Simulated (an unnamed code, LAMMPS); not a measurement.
Random Si-Ge alloy, 5x5x5 cubic cells, lattice parameter by Vegard's rule

Cell 27.43 × 27.43 × 27.43 Å, Si948Ge52, 1000 atoms. Prepared with Tersoff's 1989 multicomponent potential (SiCGe.tersoff) run with LAMMPS: minimisation of the positions in a fixed cell, which this potential finds stretched (pressure -2.1 GPa).

That structure was relaxed on with PBE, support functions at accuracy medium on the grid of 370 eV (unnamed code). Basis: localised support functions (accuracy medium) on a full density matrix. k-points: zone centre alone; occupations: Fermi-Dirac, 0.020 eV; spin polarisation not allowed. Spin-orbit coupling is left out.

### Question
What does DFT change in the classical structure?

### Answer
The energy falls by 0.1 meV an atom over 2 steps; atoms move by 0.005 Å root mean square, 0.02 Å at most. Forces above 0.01 eV/Å remain on some atoms, so these are the changes over the first steps, not those to the full DFT minimum.
| quantity | classical minimum | after DFT steps |
|---|---|---|
| 4-fold atoms (%) | 100.0 | 100.0 |
| spread of bond angles (°) | 0.5 | 0.5 |
